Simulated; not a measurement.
## C vacancy (host: lonsdaleite, metastable hexagonal diamond, P6_3/mmc)

Level of theory: PBE, PAW (plane waves to 420 eV). The supercell holds 128 host sites (4×4×2 repeats of the unit cell), with a 2×2×2 Γ-centred k-point sampling for the final energies. Site at the start: the C site. Energies of charged states are corrected for periodic images (point charge plus alignment at distant sites). Dielectric constants: PBE linear response of the host. Host gap at this level: 3.35 eV. These values are not converged in cell size to better than tenths of an eV. PBE underestimates the host's gap, which shifts levels and can delocalise carriers. Spin–orbit coupling is left out. Each state is the lowest found from its start. Open-shell singlets of the neutral vacancy need more than one determinant and aren't covered, so its triplet isn't shown to be the ground state (in cubic diamond that is a singlet).

Formation energies E_f are given with the Fermi level at the valence-band maximum. Chemical conditions: host crystal and elements as references (Δμ(C) = 0.16 eV; only phases computed here count, gases as isolated molecules at 0 K). Reference phases: C: graphite.

```tsv
charge	moment (μB)	point group	largest move off a lattice site (Å)	image correction with alignment (eV)	E_f, host crystal and elements as references (eV)	above the lowest spin state (eV)
+2†	0.0	–	0.17	0.95	–	0.00
+2†	not spin-polarised	–	0.17	0.95	–	0.00
+1	1.0	C3v	0.14	0.15	6.20	0.00
+1	1.0	C3v	0.14	0.15	6.20	0.00
0†	2.0	–	0.12	0.00	6.46	0.00
0	not spin-polarised	C3v	0.13	0.00	6.78	0.33
−1	3.0	C3v	0.12	0.53	7.99	0.00
−1	3.0	C3v	0.12	0.53	7.99	0.00
−2†	2.0	–	0.12	1.78	–	0.00
−2†	not spin-polarised	–	0.13	1.78	–	0.25
```

† Not settled in this cell, so no level is given: charge +2: level within 0.1 eV of a band edge or past it; charge 0: a level filled in part; charge −2: level within 0.1 eV of a band edge or past it.

Point groups are those of the whole cell at tolerances of 0.03 and 0.1 Å ("near" where only the looser one holds); none is given for unsettled states.

Starting moments that weren't kept: charge +2 began with 2 μB and ended with 0.0; charge +1 began with 3 μB and ended with 1.0; charge −1 began with 1 μB and ended with 3.0.

Flagged in the runs: a host whose relaxation on this sampling wasn't shown to rest.

All states together cost around 5 core-hours (rough).
